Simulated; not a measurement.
Take SiC in the wurtzite structure (space group P6_3mc, No. 186; a = 3.0920 Å, c = 5.0743 Å) as the base.

Structures relaxed with the program, PBE, PAW, cutoff 420 eV, spin-orbit coupling left out.

Base:

Simulated powder pattern, Cu Kα1, λ = 1.54056 Å (kinematic, ideal powder, no thermal factors, no anomalous dispersion; the 14 strongest lines at most, above 2 %, up to 2θ = 90°):

```csv
2θ (°),I/Imax (%),hkl
33.44,74,(100)
35.35,51,(002)
37.96,100,(101)
49.45,27,(102)
59.77,46,(110)
65.18,47,(103)
70.25,6.9,(200)
71.39,35,(112)
73.03,16,(201)
74.78,2.5,(004)
81.16,6.2,(202)
84.43,2.8,(104)
```

One thing is altered: every C is replaced by N, then cell and atoms are relaxed.

After the change:

Simulated powder pattern, Cu Kα1, λ = 1.54056 Å (kinematic, ideal powder, no thermal factors, no anomalous dispersion; the 14 strongest lines at most, above 2 %, up to 2θ = 90°):

```csv
2θ (°),I/Imax (%),hkl
31.50,54,(002)
36.54,67,(100)
39.95,100,(101)
49.00,22,(102)
61.84,70,(103)
65.77,43,(110)
74.75,25,(112)
77.64,10,(200)
79.80,14,(201)
86.18,4.4,(202)
```

The indices refer to each structure's own conventional cell; one index is shown for lines that coincide.

No phonon test of stability was made. As relaxed here, SiN is a hypothetical phase, not in the database extracts checked. The final runs are not spin-polarised. The cell of SiN changed shape markedly on relaxing (a = 2.837 Å, c = 5.675 Å), but it keeps the space group P6_3mc and each atom still has four neighbours of the other element.
